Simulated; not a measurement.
**From total energies to the order of phases: HfO2 with two Y and one O vacancy**

Cells of 16 cation and 32 anion sites of HfO2, atoms and cell relaxed at PBE from the phase named, static lattice at 0 K. Energies are per cation site over the monoclinic cell of the same make-up. Metal guests replace cations. Two guests sit on neighbouring sites. A vacancy empties an O site next to the guests. Where both kinds of O site were run, the lower is taken. These are ordered model cells; other placings weren't searched. A relaxation keeps the symmetry of its start, so cells that end above P1 had no distortion open that lowers it, and may be saddles; none was kicked.

Plane-wave PAW runs of the program, PBE at 420 eV, r2SCAN at 500 eV on the PBE geometry, without spin–orbit coupling or a Hubbard term. No spin polarisation.

```json
[
 {"phase": "monoclinic", "total energy of the cell, PBE (eV)": "-245471.922", "volume (Å³)": "579.8", "highest filled to lowest empty level, PBE (eV)": "3.54", "space group at the end": "P1"},
 {"phase": "polar orthorhombic", "total energy of the cell, PBE (eV)": "-245470.760", "volume (Å³)": "559.8", "highest filled to lowest empty level, PBE (eV)": "3.33", "space group at the end": "P1"},
 {"phase": "antipolar orthorhombic", "total energy of the cell, PBE (eV)": "-245471.059", "volume (Å³)": "557.8", "highest filled to lowest empty level, PBE (eV)": "3.59", "space group at the end": "P1"},
 {"phase": "tetragonal", "total energy of the cell, PBE (eV)": "-245470.475", "volume (Å³)": "555.4", "highest filled to lowest empty level, PBE (eV)": "3.76", "space group at the end": "Cmm2"}
]
```

**Question.** Give each phase's energy per cation site against the monoclinic cell, and name the lowest of the phases shown.

**Answer.** 
- polar orthorhombic: (-245470.760 − (-245471.922)) eV / 16 = +73 meV
- antipolar orthorhombic: (-245471.059 − (-245471.922)) eV / 16 = +54 meV
- tetragonal: (-245470.475 − (-245471.922)) eV / 16 = +90 meV

The monoclinic cell is the lowest of those shown, at 0 K; surfaces, strain and heat, which films add, aren't in these numbers. On the same geometries r2SCAN gives +55 meV (polar orthorhombic), +32 meV (antipolar orthorhombic), +68 meV (tetragonal).
